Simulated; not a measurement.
We look at the formation energy of Fe_Al in Al (fcc, Fm-3m). Reaction: 63 Al (fcc) + Fe (bcc) → cell A.

Cell A: a supercell of 64 sites of Al (fcc, Fm-3m) with Fe on an Al site (12 Al at 2.78 Å); spin state with PBE: net moment 1.5 μB a cell, k-point mesh 4×4×4.
```xyz
64
Lattice="11.4300 0.0000 0.0000 5.7150 9.8987 0.0000 5.7150 3.2996 9.3325" Properties=species:S:1:pos:R:3 pbc="T T T"
Al     0.0000     0.0000     0.0000
Al     1.4277     0.8243     2.3315
Al     2.8575     1.6498     4.6663
Al     4.2872     2.4752     7.0010
Al     1.4277     2.4729     0.0000
Al     2.8473     3.3111     2.3413
Al    15.7011     4.1332     4.6664
Al     5.7150     4.9482     7.0010
Al     2.8575     4.9493     0.0000
Al     4.2711     5.7773     2.3413
Al     5.7150     6.5991     4.6663
Al     7.1589     7.4209     6.9912
Al     4.2872     7.4257     0.0000
Al     5.7150     8.2500     2.3315
Al    18.5889     9.0650     4.6661
Al     8.5827     9.8871     6.9912
Al     2.8555     0.0000     0.0000
Al     4.2912     0.8103     2.3413
Al    11.4300    11.5310     4.6664
Al     7.1427     2.4752     7.0010
Al     4.2912     2.4775    -0.0165
Al     5.7150     3.2996     2.3331
Al     7.1589     4.1332     4.6664
Al     8.5573     4.9405     7.0118
Al     5.7150     4.9437    -0.0165
Al     7.1589     5.7773     2.3413
Al     8.6472     6.5991     4.6663
Al    10.0386     7.4024     6.9384
Al     7.1427     7.4257     0.0000
Al     8.5573     8.2577     2.3207
Al    10.0386     9.0090     4.6663
Al    11.4300     9.9162     7.0118
Al     5.7150     0.0000     0.0000
Al     7.1388     0.8103     2.3413
Al     8.5725     1.6498     4.6663
Al    10.0061     2.4893     6.9912
Al     7.1388     2.4775    -0.0165
Al     8.5827     3.3111     2.3413
Al    10.0386     4.1892     4.6663
Al    11.4300     4.9925     6.9384
Al     8.5725     4.9493     0.0000
Al    10.0386     5.7958     2.3942
Fe    11.4300     6.5991     4.6663
Al    12.8214     7.4024     6.9384
Al    10.0061     7.4212     0.0165
Al    11.4300     8.2057     2.3942
Al    12.8214     9.0090     4.6663
Al    14.2773     9.8871     6.9912
Al     8.5745     0.0000     0.0000
Al    15.7172    10.7230     2.3315
Al    17.1450    11.5659     4.6661
Al    12.8538     2.4893     6.9912
Al    10.0022     2.4729     0.0000
Al    11.4300     3.2820     2.3207
Al    12.8214     4.1892     4.6663
Al    14.3027     4.9405     7.0118
Al    11.4300     4.9550     0.0165
Al    12.8214     5.7958     2.3942
Al    14.2127     6.5991     4.6663
Al    15.7011     7.4209     6.9912
Al    12.8538     7.4212     0.0165
Al    14.3027     8.2577     2.3207
Al    15.7011     9.0650     4.6661
Al    17.1450     9.8987     6.9994
```

Reference: Al (fcc, Fm-3m), 64 atoms in the cell, a perfect crystal on lattice vectors that match the other cells', k-point mesh 4×4×4 on the run's own vectors.

Reference: Fe (bcc, Im-3m), 1 atom in the cell; spin state with PBE: net moment 2.2 μB a cell, k-point mesh 30×30×30 on the run's own vectors. Conventional cell: a = 2.832 Å, b = 2.832 Å, c = 2.832 Å, α = 90.00°, β = 90.00°, γ = 90.00°.

Computed with an electronic-structure code (plane waves, PAW), the program's default PAW set, cutoff 500 eV. The structures are at rest with PBE, within the held lattices; other levels are single points on them. Neutral cells; Fermi-Dirac smearing of at most 0.10 eV in the solids, energies taken to zero width. The lattices are those relaxed with PBE, so at other levels the solids can be strained. Larger cells are relaxed from a start prepared with the learned potential CHGNet, on a coarser mesh till forces fall under 0.03 eV/Å, which some starts already meet. A dispersion term (D3(BJ), or D4 for r2SCAN) was computed beside these levels and is taken off wherever the name lacks it. Nuclei at rest; no vibrational terms. The structures are the rest points that the relaxations reached, not proven lowest. No search over spin orders was made beyond those shown. Values are for these cell sizes. The state moves with the level: A has a net moment of 2.4 μB with r2SCAN and 1.5 μB with PBE; Fe (bcc) has a net moment of 2.6 μB with r2SCAN and 2.2 μB with PBE. Mesh and cell size may move defect energies by 0.1 eV or more. Cell A has symmetry Fm-3m and got no random move, so less symmetric positions, which may lie lower, weren't tried.

Problem. Predict the value from r2SCAN.

Solution. 0.02 eV, for 63 Al (fcc) + Fe (bcc) → cell A.

The program is a first-principles code.
